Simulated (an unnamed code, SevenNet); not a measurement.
Hf2Si (I4/mcm, No. 140; start mp-9938): properties by level of theory

```json
[
 {"level (code)": "SevenNet-0 (SevenNet)", "lattice parameter a (Å)": "…", "lattice parameter c (Å)": "5.204", "enthalpy of formation (eV/atom)": "-0.744"},
 {"level (code)": "PBEsol (unnamed code)", "lattice parameter a (Å)": "6.511", "lattice parameter c (Å)": "5.143", "enthalpy of formation (eV/atom)": "-0.797"},
 {"level (code)": "PBE-D3(BJ) (unnamed code)", "lattice parameter a (Å)": "6.518", "lattice parameter c (Å)": "5.143", "enthalpy of formation (eV/atom)": "…"}
]
```

Question: What belongs in the gaps?

Answer: 
- SevenNet-0 (SevenNet), lattice parameter a (Å): 6.580
- PBE-D3(BJ) (unnamed code), enthalpy of formation (eV/atom): -0.807

Caveats: the relaxation could not lower the start's symmetry, so the cell can be a saddle point above a distorted one (SevenNet-0, PBEsol, PBE-D3(BJ)). The unnamed code's density-functional and Hartree–Fock values are scalar-relativistic unless marked +SOC, with PAW data made under PBE.

Computed values are for the static lattice.

A start named mp-… is a Materials Project structure, which can be a computed phase never made.
